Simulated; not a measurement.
One pseudomorphic plane of X on fcc Ag (111), continuing the host's stacking (six planes of the host, 1x1 cell of 7.45 Å², clean work function 4.45 eV). ΔE counts an X atom from its bulk element. E_seg is the energy of the plane on top less that of the same plane lying second, under one plane of the host, at equal numbers of atoms (made equal with bulk Ag); a negative value keeps X outside. χ is Pauling's electronegativity. These are constructed structures, held to the host's lattice; rows with a moment ran spin-polarised from parallel moments in the plane, the only order that a 1x1 cell holds, and a change of moment is part of their E_seg.

Calculation: PBE (plane waves to 420 eV, PAW).

```tsv
X	χ	ΔE (eV)	Δφ (eV)	E_seg (eV)	moment of the cell, X on top / second (μB)
Hf	1.30	0.83	-0.04	0.62	–
V	1.63	1.58	0.01	0.50	2.3 / 1.0
Cr	1.66	1.67	-0.36	0.33	4.3 / 4.0
Re	1.90	2.31	1.21	?	–
Cu	1.90	0.53	-0.09	0.23	–
Ni	1.91	1.14	0.29	0.44	0.6 / 0.3
Ge	2.01	0.09	-0.14	-0.26	–
Mo	2.16	1.91	0.77	0.54	–
```

**Question.** Fit a straight line of E_seg against ΔE to the other rows and predict the withheld value for Re.

**Answer.** Least squares gives E_seg = -0.01 + (0.32) × ΔE, with a root-mean-square miss of 0.19 eV. For Re, ΔE = 2.31 gives 0.73 eV; the run gave 0.48 eV, 0.25 eV away, 1.3 times that miss. Of the pairs tried (Δφ and E_seg against χ, E_seg against ΔE) this one correlates best on the rows given.

Work function. Over these 8 rows Δφ correlates with χ at r = 0.45. It runs from -0.36 eV (Cr) to 1.21 eV (Re), that is from 4.09 to 5.66 eV in all.

Place. E_seg is below −0.05 eV, so that the full plane is lower on top, for Ge; above 0.05 eV, so that it is lower under one plane of the host, for Hf, V, Cr, Re, Cu, Ni, Mo.

ΔE is negative for no element of this table. Alloying within the plane, relief of strain and larger cells were not tried.

Left out: 10 runs of this family that did not converge or found no flat vacuum level.
